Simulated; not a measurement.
## BeTe: response to strain

Take BeTe in the zinc blende structure (space group F-43m, No. 216) as the base.

```yaml
crystal:
  lattice:
    - [0.00000, 2.83176, 2.83176]
    - [2.83176, 0.00000, 2.83176]
    - [2.83176, 2.83176, 0.00000]
  atoms:
    - { symbol: Be, position: [0.00000, 0.00000, 0.00000] }
    - { symbol: Te, position: [0.25000, 0.25000, 0.25000] }
```

Cartesian axes are those of the cell as printed.

Strains are applied to the cell and any free atomic positions relax; under biaxial strain the out-of-plane vector relaxes too.

Level of theory: PBE (PAW, no SOC).

Notes on the quantities. energy relative to the base: free energy F.

```json
[
 {"biaxial strain, plane normal [001], relaxed out of plane (%)": "-3", "energy relative to the base (meV/atom)": "14.5"},
 {"biaxial strain, plane normal [001], relaxed out of plane (%)": "-2.5", "energy relative to the base (meV/atom)": "10.0"},
 {"biaxial strain, plane normal [001], relaxed out of plane (%)": "-2", "energy relative to the base (meV/atom)": "6.3"},
 {"biaxial strain, plane normal [001], relaxed out of plane (%)": "-1.5", "energy relative to the base (meV/atom)": "3.5"},
 {"biaxial strain, plane normal [001], relaxed out of plane (%)": "-1", "energy relative to the base (meV/atom)": "1.5"},
 {"biaxial strain, plane normal [001], relaxed out of plane (%)": "-0.5", "energy relative to the base (meV/atom)": "?"},
 {"biaxial strain, plane normal [001], relaxed out of plane (%)": "0", "energy relative to the base (meV/atom)": "0.0"}
]
```

Q: Fit ΔE = Aε² + Bε³ (ε in %) to the rows shown and predict the withheld row.

A: Least squares on the printed values gives A = 1.50 and B = -0.037 meV/atom (largest residual 0.0 meV/atom); this predicts 0.4 meV/atom, and the run gives 0.4 meV/atom, in agreement.

Stability against distortions was not tested.
